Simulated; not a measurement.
## PBE against r2SCAN: CdSe, Se → W

The reference is CdSe in the wurtzite structure (space group P6_3mc, No. 186; a = 4.383 Å, c = 7.155 Å).

(Cell as relaxed with PBE.)

Levels (PAW, earlier PAW set): PBE (420 eV, scalar-relativistic without spin-orbit coupling); r2SCAN (500 eV, spin-orbit coupling left out).

Each level relaxes its own structure.

```csv
base,PBE,r2SCAN
volume per atom,29.76 Å³,28.86 Å³
lattice parameter a,4.383 Å,4.340 Å
band gap,0.54 eV,1.10 eV
```

Now apply this change: every Se is replaced by W, then cell and atoms are relaxed.

```csv
quantity,PBE,r2SCAN
shortest interatomic distance,2.663 Å,…
space group,P6_3/mmc (No. 194),…
band gap,zero,…
```

Task: Given the PBE results, estimate those of r2SCAN.

Result: 
- shortest interatomic distance, r2SCAN: 2.642 Å
- space group, r2SCAN: P6_3/mmc (No. 194)
- band gap, r2SCAN: zero

PBE's shortest interatomic distance lies 0.021 Å above r2SCAN's (0.8 %); the two agree on the space group and band gap. Neither level is exact; r2SCAN is the comparison here, not a measurement.

With W present, leaving out spin-orbit coupling can change the band edges. Stability against distortions was not tested. As relaxed here, CdW is a hypothetical phase, not in the database extracts checked. The final runs are not spin-polarised.
